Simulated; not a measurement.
The band gap in a series of structures.

Cell A: CuCl (zinc blende, F-43m), 2 atoms in the cell; spin state with PBE: run without spin, k-point mesh 12×12×12 on the run's own vectors.
```cif
data_ClCu
_chemical_formula_sum 'Cu1 Cl1'
_space_group_name_H-M_alt 'P 1'
_space_group_IT_number 1
_cell_length_a 3.83539
_cell_length_b 3.83539
_cell_length_c 3.83539
_cell_angle_alpha 60.000
_cell_angle_beta 60.000
_cell_angle_gamma 60.000
loop_
_space_group_symop_operation_xyz
  'x, y, z'
loop_
_atom_site_label
_atom_site_type_symbol
_atom_site_fract_x
_atom_site_fract_y
_atom_site_fract_z
_atom_site_occupancy
Cu1 Cu 0.00000 0.00000 0.00000 1
Cl1 Cl 0.25000 0.25000 0.25000 1
```

Cell B: CuI (zinc blende, F-43m), 2 atoms in the cell; spin state with PBE: run without spin, k-point mesh 10×10×10 on the run's own vectors.
```cif
data_Cu4I4
_chemical_formula_sum 'Cu4 I4'
_space_group_name_H-M_alt 'F-43m'
_space_group_IT_number 216
_space_group_name_Hall 'F -4 2 3'
_cell_length_a 6.07790
_cell_length_b 6.07790
_cell_length_c 6.07790
_cell_angle_alpha 90.000
_cell_angle_beta 90.000
_cell_angle_gamma 90.000
loop_
_atom_site_label
_atom_site_type_symbol
_atom_site_symmetry_multiplicity
_atom_site_Wyckoff_symbol
_atom_site_fract_x
_atom_site_fract_y
_atom_site_fract_z
_atom_site_occupancy
Cu1 Cu 4 d 0.75000 0.75000 0.75000 1
I1 I 4 a 0.00000 0.00000 0.00000 1
```
(The calculation used a cell of 2 atoms; values per cell refer to that cell.)

All numbers come from an electronic-structure code, plane waves with PAW, the program's default PAW set, cutoff 420 eV, 500 eV for r2SCAN. The structures are at rest with PBE; other levels are single points on them. HSE06 runs on coarser k-point meshes, which give the PBE gaps of the finer ones within 0.03 eV. Neutral cells; Fermi-Dirac smearing of at most 0.05 eV in the solids, energies taken to zero width. The lattices are those relaxed with PBE, so at other levels the solids can be strained, which adds to the spread. The runs are scalar-relativistic, without spin-orbit coupling. No Hubbard U is applied. A dispersion term ran beside these levels; it doesn't touch the electrons. Gaps are highest filled to lowest empty Kohn-Sham level on the run's k-point mesh, states of defects and surfaces included; edges off the mesh make the true gap smaller, and under 0.08 eV counts as none.

**Question.** Give the band gap (eV) at the level HSE06, cell by cell.

**Answer.** 
| cell | HSE06 |
|---|---|
| A | 2.36 |
| B | 2.62 |

With HSE06 the value of B exceeds that of A by 0.26 eV.

**Question.** Does the picture change with the functional?

**Answer.** 
| system | PBE | r2SCAN |
|---|---|---|
| A | 0.53 (direct) | 0.89 (direct) |
| B | 1.10 (direct) | 1.59 (direct) |

With PBE the value of B exceeds that of A by 0.57 eV. With r2SCAN the value of B exceeds that of A by 0.7 eV.
